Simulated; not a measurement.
A run: PbZrO3 with a change (biaxial strain +3.12 %, plane normal [001], relaxed out of plane); r2SCAN, PAW, 500 eV (spin-orbit coupling left out), earlier PAW set.

Input:

Input:
```yaml
crystal:
  lattice:
    - [4.2621168032, 0, 0]
    - [0, 6.0780589892, 0]
    - [0, 3.0390294946, 2.9651664461]
  atoms:
    - { symbol: Zr, position: [0.5, 0.492931358, 0.014137284] }
    - { symbol: Pb, position: [0, 0.0519459075, 0.896108185] }
    - { symbol: O, position: [0.5, 0.4379113543, 0.592757068] }
    - { symbol: O, position: [0.5, 0.9693315777, 0.592757068] }
    - { symbol: O, position: [0, 0.4408898023, 0.1182203954] }
basis: { ecutwfc: 500, ecutrho_ratio: 4, xc_grid: 4, fft_grid_basis: typed }
kpoints: { mp_grid: { grid: [8, 8, 8] } }
hamiltonian:
  xc: r2scan
  dispersion: none
  pseudopotentials: { paw: { folder: ./paw }, kind: paw }
scf: { occupations: { method: fermi_dirac, width: 0.05 } }
relax: { f_tol: 0.005, max_steps: 50, cell: { stress_tol: 0.01, fix: [a, b, gamma] } }
output: { forces: true, stress: true }
checkpoint: { write: state.ck, write_every: 1000 }
```

Output (explanatory and most iteration lines left out):

```
Relaxation: its limit of steps is 50 (relax.max_steps)
Pseudopotential: Zr, paw, valence charge 12
Pseudopotential: Pb, paw, valence charge 14
Pseudopotential: O, paw, valence charge 6
Crystal: 5 atoms, lattice volume = 76.814 Å³
Basis set: ecut = 500 eV, 1935 PW (Γ), exchange–correlation on 128×180×128 points (64 copies of the dense FFT grid, shifted against one another)
Bands: 27, of which v1, the nominal top of the filled ones, is band 22 counted from 1 (21 counted from 0)
Symmetry: 4 space group operations
Space group: Amm2 (ITA 38), of the structure as read, at distance tolerance 4.3e-5 Å
k-points: 105 of 512 (time reversal used)
Functional: x = r2scan, c = r2scan; τ floored in thin density (d = 2e-4 eV/Å³)
SCF iter   1: F=—  HF=-17829.956050 eV  |F-HF|=—  |Δ(HF+E_count)|=         —  Δρ=5.69e-2  dr2=3.72e0  dr2_τ=3.74e-1  ethr=3.10e-3  ⟨swp⟩=6.1  Hψ=12081  notcnv=0
SCF iter   2: F=—  HF=-17829.425058 eV  |F-HF|=—  |Δ(HF+E_count)|=   5.31e-1  Δρ=3.37e-2  dr2=9.95e-1  dr2_τ=6.81e-2  ethr=3.10e-3  ⟨swp⟩=2.7  Hψ=6053  notcnv=0  defer=105
SCF 1 converged in 9 iterations: F = -17829.320463 eV  dr2 = 4.18e-8
relax step   1: F+E_penalty+E_count = -17829.32046297 eV  Δ(F+E_penalty+E_count) = +0.000e0 eV  max|allowed force component| = 1.785e-1 eV/Å  Δτ_max = 0.0000 Å  P = -6.672 GPa  Ω = 76.814 Å³  fix = [a, b, gamma]  reactions: a -8.908, b -8.857 GPa  (9 SCF iters, dr2 threshold 1.00e-7 eV, accepted)
[... steps on the carried basis left out ...]
relax step   8: F+E_penalty+E_count = -17829.33060893 eV  Δ(F+E_penalty+E_count) = +1.857e-6 eV  max|allowed force component| = 3.430e-5 eV/Å  Δτ_max = 0.0003 Å  P = -5.212 GPa  Ω = 75.911 Å³  energy of the carried Pulay correction = -2.620e-6 eV  fix = [a, b, gamma]  reactions: a -7.783, b -7.851 GPa  (6 SCF iters, dr2 threshold 5.14e-10 eV, accepted)
Crystal: 5 atoms, lattice volume = 75.911 Å³
SCF iter   1: F=—  HF=-17829.330618 eV  |F-HF|=—  |Δ(HF+E_count)|=         —  Δρ=1.27e-6  dr2=4.63e-10  dr2_τ=2.39e-10  ethr=5.59e-8  ⟨swp⟩=3.9  Hψ=21404  notcnv=0
SCF iter   2: F=—  HF=-17829.330614 eV  |F-HF|=—  |Δ(HF+E_count)|=   3.99e-6  Δρ=5.41e-7  dr2=1.26e-10  dr2_τ=1.66e-10  ethr=1.05e-12  ⟨swp⟩=4.0  Hψ=7977  notcnv=0
SCF 9 converged in 5 iterations: F = -17829.330614 eV  dr2 = 3.80e-13
SCF converged after 5 iterations
Free energy (F): -17829.330614 eV
Internal energy: -17829.330614 eV  (E = F + TS)
E sigma→0 (E₀):  -17829.330614 eV
Fermi energy:    10.183464 eV
--- Forces (eV/Å), atoms counted from 1 ---
  atom   1  Zr     0.00000000     0.00000000    -0.00000935
  atom   2  Pb     0.00000000     0.00000000    -0.00002541
  atom   3  O      0.00000000    -0.00003363     0.00002625
  atom   4  O      0.00000000     0.00003363     0.00002625
  atom   5  O      0.00000000     0.00000000    -0.00002096
--- Stress (GPa, compression-positive) ---
       -7.783347       0.000000      -0.000000
        0.000000      -7.851426       0.000000
       -0.000000       0.000000      -0.000006
  P = ⅓ Tr σ = -5.2116 GPa (-52.116 kbar)
--- Relaxed structure (7 steps of the walk, 7 accepted, 2 SCFs on fresh bases) ---
  cell:  # Å, volume = 75.9105 Å³
    - [4.2621168032, 2.6795422136870037e-96, 1.0620592460046742e-33]
    - [3.8212034983680666e-96, 6.0780589892, -3.967742481577344e-18]
    - [7.3887755437835904e-34, 3.0390294946, 2.9302968104482088]
  atoms:
    - { symbol: Zr, position: [0.5, 0.4919918944719318, 0.016016211056136338] }
    - { symbol: Pb, position: [4.518716950556685e-36, 0.0511026325648653, 0.8977947348702694] }
    - { symbol: O, position: [0.5, 0.4342897665162059, 0.597185072588158] }
    - { symbol: O, position: [0.5, 0.9685251608956361, 0.597185072588158] }
    - { symbol: O, position: [4.518716950556696e-36, 0.44710054535136073, 0.10579890929727852] }
```

Spin-orbit coupling, missing from the scalar runs, can matter with Pb. No phonon test of stability was made. The cell was made from a five-atom polar cell of PbZrO₃ (space group Amm2, No. 38), not the antiferroelectric Pbam ground state, which needs a larger cell, by this change: biaxial strain +3.12 %, plane normal [001], relaxed out of plane.
